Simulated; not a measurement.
**GaN under a change: x(B) = 0.25, 8 atoms, P4/mmm**

Start from GaN in the rock salt structure (space group Fm-3m, No. 225; a = 4.219 Å).

The other end (x = 1) is GaB in the rock salt structure (space group Fm-3m, No. 225; a hypothetical phase, not in the database extracts checked): 11.68 Å³/atom, gap zero; this end may not be an ambient phase.

Perturbation: B replaces 25.0 % of the N, ordered in a cell of 8 atoms (starting symmetry P4/mmm) and fully relaxed.

The values are results of PBEsol (PAW; 420 eV plane waves; spin-orbit coupling left out), not measurements. Settings: 15×15×6 k-points, 0.05 eV Fermi–Dirac smearing, for the changed cell.

The band gap goes from 0.54 eV to zero and the mixing energy amounts to +0.11 eV/atom (to 0.01 eV only: unlike meshes or grids) (against an end that may be hypothetical). The mean first-shell distances is N–Ga 2.150 Å (end compound 2.110 Å), B–Ga 2.185 Å (end compound 2.269 Å).

Final structure:

```xyz
8
Lattice="3.0458 0.0000 0.0000 0.0000 3.0458 0.0000 0.0000 0.0000 8.6772" Properties=species:S:1:pos:R:3 pbc="T T T"
Ga     0.0000     0.0000     6.4291
Ga     1.5229     1.5229     4.3386
Ga     0.0000     0.0000     2.2480
Ga     1.5229     1.5229     0.0000
N      0.0000     0.0000     4.3386
N      1.5229     1.5229     2.3053
B      0.0000     0.0000     0.0000
N      1.5229     1.5229     6.3718
```

These are small ordered cells, not random alloys; other orderings at the same x differ. Stability against distortions was not tested. All final runs are without spin polarisation. This is not the structure that GaN has at room temperature and ambient pressure.
